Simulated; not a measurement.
Surface dipole of S on the unreconstructed (110) surface of bcc Mo against coverage, at the site 'top Mo', the lowest in the largest cell among the sites where it stayed whole and in place in three cells or more (slabs this thin don't tell apart sites within some 0.05 eV). Symmetry holds S on top here. This isn't its ground state: S binds more strongly in the hollows of Mo(110), which this series leaves out, so the dipoles and energies are those of the top site alone. Each cell holds one S; the change of the work function counts from the clean slab in the same cell, the adsorption energy from ⅛ S8(g) (no zero-point or thermal terms).

Computed with PBE (plane waves to 420 eV, PAW).

Slabs of 4 planes (6.5 Å), the lower half held, dipole-corrected, Fermi-Dirac smearing 0.1 eV, no spin-orbit coupling.

| area an adsorbate A (Å²) | k-mesh | Δφ (eV) | E_ads (eV) | height (Å) | moment of the cell (μB) |
|---|---|---|---|---|---|
| 63.6 | 4x4 | 0.29 | -1.50 | 2.35 | 0.00 |
| 28.3 | 6x6 | 0.62 | -1.55 | 2.31 | 0.00 |
| 14.1 | 6x12 | 0.84 | -1.04 | 2.35 | 0.00 |

### Question
Work out the dipole that each adsorbate adds along the outward normal, from the Helmholtz relation, and say how it changes with coverage.

### Answer
A sheet of dipoles p at n = 1/A per area shifts the vacuum level, Δφ = −e n p/ε₀, so p = −ε₀ A Δφ/e with ε₀ = 0.005526 e/(V·Å) and 1 e·Å = 4.803 D. A = 63.6 Å²: p = -0.102 e·Å = -0.49 D. A = 28.3 Å²: p = -0.097 e·Å = -0.47 D. A = 14.1 Å²: p = -0.065 e·Å = -0.31 D. The dipole points into the surface at the lowest coverage (positive end inward, raising the work function) and keeps 64 % of that size in the densest layer.

Topping's model of dipoles that weaken each other is not fitted: it wants three cells n × n with a clear dipole that keeps its sign and shrinks with coverage.

Binding. From the thinnest to the densest layer E_ads moves by 0.46 eV: binding is weaker in the densest layer, and the rows between don't fall in order. The k-meshes sample the surface equally densely in all three cells, but the slabs are thin, which leaves some hundredths of an eV open.
